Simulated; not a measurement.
Band offsets of InP less GaP at a (001) junction, both in the zinc blende type on the lattice of GaP, plain interfaces, from a 10/6 superlattice relaxed at PBE. PBE and r2SCAN ran on the superlattice and on bulk cells of both sides, HSE06 on the bulk cells only and on coarser meshes, all at the PBE geometries.

Values marked by level come from PBE (plane waves to 420 eV, PAW); r2SCAN (plane waves to 500 eV, PAW); HSE06 (plane waves to 420 eV, PAW). Geometries and values that name no level are of the first. Scalar-relativistic, without spin–orbit coupling; PBE gaps are too small against experiment. Its k-point mesh 6×6×1, Fermi–Dirac width 0.01 eV. HSE06 ran on meshes of its own (5×5×4, 5×5×3); its edges and gaps are taken over the mesh and over extra points off it, mostly where PBE has its edges.

```csv
level,valence offset (eV),conduction offset (eV),alignment
PBE,+0.41,-0.73,type I
r2SCAN,+0.41,-0.60,type I
"HSE06 edges, PBE line-up",[?],[?],[?]
```

**Question.** Some entries are withheld; supply them.

**Answer.** 
- HSE06 edges, PBE line-up, valence offset (eV): +0.44
- HSE06 edges, PBE line-up, conduction offset (eV): -0.67
- HSE06 edges, PBE line-up, alignment: type I

Against the last row, PBE's valence offset differs by -0.03 eV and its conduction offset by -0.06 eV (PBE less that row).
